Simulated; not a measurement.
A zone-centre phonon calculation of Na2H4Pd (I4/mmm, 7 atoms in the cell) with the program.

Computed with LDA (PW92), default PAW files made with PBE (plane waves).

```yaml
crystal:
  lattice:
    - [-2.65012, 2.65012, 3.25943]
    - [2.65012, -2.65012, 3.25943]
    - [2.65012, 2.65012, -3.25943]
  atoms:
    - { symbol: Na, position: [0.75000, 0.25000, 0.50000] }
    - { symbol: Na, position: [0.25000, 0.75000, 0.50000] }
    - { symbol: H, position: [0.22018, 0.22018, 0.44036] }
    - { symbol: H, position: [0.77982, 0.77982, 0.55964] }
    - { symbol: H, position: [0.22018, 0.77982, 0.00000] }
    - { symbol: H, position: [0.77982, 0.22018, 0.00000] }
    - { symbol: Pd, position: [0.00000, 0.00000, 0.00000] }
```

Reference input (self-consistent single point, DFT, LDA (PW92), plane waves, default PAW files made with PBE): basis.ecutwfc = 420 eV; kpoints.mp_grid.grid = 7 7 7; hamiltonian.xc = lda; hamiltonian.pseudopotentials = {kind: paw} (the program's default PAW files); scf.occupations.method = fixed. This run's input differs from it in these lines:

Input:
```diff
@@ -17,3 +17,3 @@
 kpoints:
-  mp_grid: { grid: [7, 7, 7] }
+  mp_grid: { grid: [6, 6, 6] }
 hamiltonian:
@@ -23,6 +23,6 @@
   occupations: { method: fixed }
-output:
-  forces: true
-  eigenvalues: true
-  stress: true
+phonons:
+  method: dfpt
+  dielectric: true
+  rigid_motions: translations
```

Output (repeated stretches shortened):

```
SCF iter   1: F=—  HF=-9842.181925 eV  |F-HF|=—  |Δ(HF+E_count)|=         —  Δρ=1.11e-2  dr2=7.33e-2  ethr=1.77e-3  ⟨swp⟩=4.6  Hψ=10768  notcnv=0  defer=540
all-band conjugate gradients solve this SCF's bands
preconditioner: auto → Resta (q_TF=auto, 2.377 Å⁻¹)
SCF iter   2: F=—  HF=-9842.156860 eV  |F-HF|=—  |Δ(HF+E_count)|=   2.51e-2  Δρ=4.93e-3  dr2=1.74e-2  ethr=1.83e-4  ⟨swp⟩=2.9  Hψ=6203  notcnv=0  defer=556
   [... lines left out ...]
SCF iter   7: F=—  HF=-9842.150558 eV  |F-HF|=—  |Δ(HF+E_count)|=   1.80e-6  Δρ=5.23e-6  dr2=3.82e-8  ethr=3.10e-9  ⟨swp⟩=2.2  Hψ=3556  notcnv=0  defer=232
SCF iter   8: F=—  HF=-9842.150558 eV  |F-HF|=—  |Δ(HF+E_count)|=   1.62e-8  Δρ=1.28e-6  dr2=2.22e-9  ethr=9.54e-11  ⟨swp⟩=2.0  Hψ=3616  notcnv=0  defer=232
SCF iter   9: F=—  HF=-9842.150558 eV  |F-HF|=—  |Δ(HF+E_count)|=  6.97e-10  Δρ=3.04e-7  dr2=1.17e-10  ethr=5.55e-12  ⟨swp⟩=2.0  Hψ=3628  notcnv=0  defer=232
SCF iter  10: F=-9842.150558 eV  HF=-9842.150558 eV  |F-HF|=0.00e0  |Δ(HF+E_count)|=  5.28e-11  Δρ=6.04e-8  dr2=5.59e-12  ethr=1.00e-12  ⟨swp⟩=11.8  Hψ=16940  notcnv=0
SCF 1 converged in 10 iterations: F = -9842.150558 eV  dr2 = 5.59e-12
DFPT response loops at Γ: preconditioner auto → none (the input reference at scf.mixing.eps_inf says where Resta's filter doesn't serve); β = 0.50 …
── the response to a field inside a basis, on 6×6×6 k-points: an SCF that follows is theirs, and a resumed run solves both again ──
Crystal: 7 atoms, lattice volume = 91.566 Å³
Bands: 21, of which v1, the nominal top of the filled ones, is band 20 counted from 1 (19 counted from 0)
k-points: 28 of 216
Initial density: handed on by an earlier stage of this run
Initial wavefunctions: pseudopotential atomic-orbital guess (no wavefunctions were taken with the density)
Eigensolver: Dense (28 Hₖ)
   [... lines left out ...]
Free energy (F): -9842.150558 eV
Fermi energy:    2.265644 eV
   [... lines left out ...]
        130.88      1             2.9535
        132.19      2             0.0000
        135.97      1             2.6602
   [... 13 lines left out ...]
  optical modes at Γ + LO–TO along q̂ = [0.0000, 0.0000, 1.0000]:
      ω (cm⁻¹)  modes    IR ((D/Å)²/amu)
        130.88      2             5.9070
        132.19      2             0.0000
        179.54      1             0.0000
   [... 10 lines left out ...]
```

The run converged in 13 iterations. 

Summary of the result:
```
Item                                                                                                                                                                                      Value
----------------------------------------------------------------------------------------  -----------------------------------------------------------------------------------------------------
Free energy E − TS (on the zero of these files)                                                                                                                                   -9842.1506 eV
Top of the valence band (on the code's own zero)                                                                                                                                        2.27 eV
Gap on the k-point mesh                                                                                                                                                                 2.09 eV
Zone-centre frequencies (cm⁻¹; negative means imaginary)                                  0, 0, 0, 131, 131, 132, 132, 136, 180, 412, 471, 471, 766, 776, 799, 799, 817, 1563, 1563, 1834, 1842
ε∞ at this k-point mesh, which may be far from converged in small-gap cells (xx, yy, zz)                                                                                       3.76, 3.76, 3.61
Born charges at this mesh (mean of the diagonal, e)                                                                              Na 1.03, Na 1.03, H -0.33, H -0.33, H -0.33, H -0.33, Pd -0.72
```

The starting cell comes from a database of computed structures (which also holds hypothetical and non-ambient phases and stackings), without a prior relaxation at this level. Its lattice was rescaled by up to half a per cent. The frequencies listed for the zone centre hold no LO-TO term.

Cost on one core of a shared machine: roughly 6 min.
